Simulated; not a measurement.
Ligand and proton exchange on Si surfaces

Thin periodic slabs, each step in the surface cell of its own model. These are PBE-D3(BJ) (plane waves to 420 eV, PAW) values and carry that method's errors. Reaction energies and barriers are counted from the relaxed start of each step, with the reagent or its fragment already bound to the surface, and the molecule that forms is still in the cell at the end. Electronic energies at 0 K: ends relaxed, saddle points by climbing-image NEB or a search from the band's top, no zero-point energy. Cells are small and meshes coarse, so shifts of a tenth of an eV or more with better settings are possible. Spin is allowed only where an open shell was expected (on metallic slabs mostly not); no spin-orbit coupling or Hubbard U; saddle order mostly unchecked; each end was relaxed from one prepared geometry.

| step | reaction energy (eV) | barrier (eV) |
|---|---|---|
| Si(111):H with one OH: H2O attacks the fragment of TMA (twice exchanged) and alkane forms, starting from the surface left by an earlier step (the surface fragment of TMA exchanges a second ligand with a neighbouring Si-H group), after CH4 has left | -0.34 | 0.88 |
| Si(100)-2x1:H with two OH: H2O attacks the fragment of TMG (twice exchanged) and alkane forms, starting from the surface left by an earlier step (the surface fragment of TMG exchanges a second ligand with a neighbouring O-H group), after CH4 has left | 0.07 | 1.30 |
| Si(100)-2x1:H with two OH: TaF5, bound to one O-H group, takes the H of a neighbouring group, which it binds too | 0.65 | 1.11 |
| Si(100)-2x1:H with two OH: BF3 exchanges a ligand with a surface O-H group and HF forms | 0.48 | 1.19 |
| Si(100)-2x1:H with two SH: the surface fragment of DMZ exchanges a second ligand with a neighbouring S-H group, starting from the surface left by an earlier step (DMZ exchanges a ligand with a surface S-H group and alkane forms), after CH4 has left | -1.00 | 0.94 |
| Si(100)-2x1:H with two SH: the surface fragment of TMG exchanges a second ligand with a neighbouring S-H group, starting from the surface left by an earlier step (TMG exchanges a ligand with a surface S-H group and alkane forms), after CH4 has left | -0.59 | 1.20 |
| Si(111):H with two OH: the surface fragment of TMB exchanges a second ligand with a neighbouring O-H group, starting from the surface left by an earlier step (TMB exchanges a ligand with a surface O-H group and alkane forms), after CH4 has left | -0.85 | ? |

**Question.** Fit a straight line of barrier against reaction energy to the complete rows, predict the missing barrier, and say how far such a line can be trusted here.

**Answer.** Means: reaction energy -0.122, barrier 1.103 eV. Sum of products of deviations 0.242, sum of squared deviations of the reaction energy 2.033, so slope = 0.12 and intercept = 1.12 eV; the rows scatter about the line by 0.13 eV (root mean square). Prediction: 0.12 x (-0.85) + 1.12 = 1.02 eV. The computed barrier is 1.52 eV, a miss of 0.50 eV, more than the scatter of the fit. The scatter is nearly as large as the spread of the barriers (0.15 eV), so the reaction energy explains little in this set.

Here TMA is trimethylaluminium monomer, Al(CH3)3; TMG is trimethylgallium; TMB is trimethylboron; DMZ is dimethylzinc; TaF5 is the monomer.
